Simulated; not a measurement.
Start of a relaxation of arsenene on arsenene on arsenene on arsenene on arsenene (facing As atop As, which symmetry holds and which is mostly a maximum against sliding; arsenene a predicted or substrate-bound sheet, here free):

```yaml
crystal:
  lattice:
    - [3.57185, 0.00000, 0.00000]
    - [-1.78592, 3.09331, 0.00000]
    - [0.00000, 0.00000, 38.40000]
  atoms:
    - { symbol: As, position: [0.33333, 0.66667, 0.23438] }
    - { symbol: As, position: [0.66666, 0.33333, 0.27083] }
    - { symbol: As, position: [0.66666, 0.33333, 0.35807] }
    - { symbol: As, position: [0.00000, 0.00000, 0.39453] }
    - { symbol: As, position: [0.00000, 0.00000, 0.48177] }
    - { symbol: As, position: [0.33333, 0.66667, 0.51823] }
    - { symbol: As, position: [0.33333, 0.66667, 0.60547] }
    - { symbol: As, position: [0.66666, 0.33333, 0.64193] }
    - { symbol: As, position: [0.66666, 0.33333, 0.72917] }
    - { symbol: As, position: [0.00000, 0.00000, 0.76562] }
```

Method: PBE+D3(BJ) (plane waves to 420 eV, PAW). Scalar-relativistic, without spin–orbit coupling. Its k-point mesh 9×9×1, Fermi–Dirac width 0.01 eV. A dipole correction is on.

Held fixed: the whole cell; free forces relaxed under 0.012 eV/Å.

### Question
What does it relax into, and how much energy is released?

### Answer
The energy falls by 0.119 eV, and the end has space group P-3m1, which the start had and the run cannot lower; the largest move of an atom within the cell is 0.813 Å (As2).

```yaml
crystal:
  lattice:
    - [3.57185, 0.00000, 0.00000]
    - [-1.78592, 3.09331, 0.00000]
    - [0.00000, 0.00000, 38.40000]
  atoms:
    - { symbol: As, position: [0.33333, 0.66667, 0.21326] }
    - { symbol: As, position: [0.66667, 0.33333, 0.24966] }
    - { symbol: As, position: [0.66667, 0.33333, 0.34772] }
    - { symbol: As, position: [0.00000, 0.00000, 0.38413] }
    - { symbol: As, position: [0.00000, 0.00000, 0.48180] }
    - { symbol: As, position: [0.33333, 0.66667, 0.51820] }
    - { symbol: As, position: [0.33333, 0.66667, 0.61587] }
    - { symbol: As, position: [0.66667, 0.33333, 0.65228] }
    - { symbol: As, position: [0.66667, 0.33333, 0.75034] }
    - { symbol: As, position: [0.00000, 0.00000, 0.78674] }
```
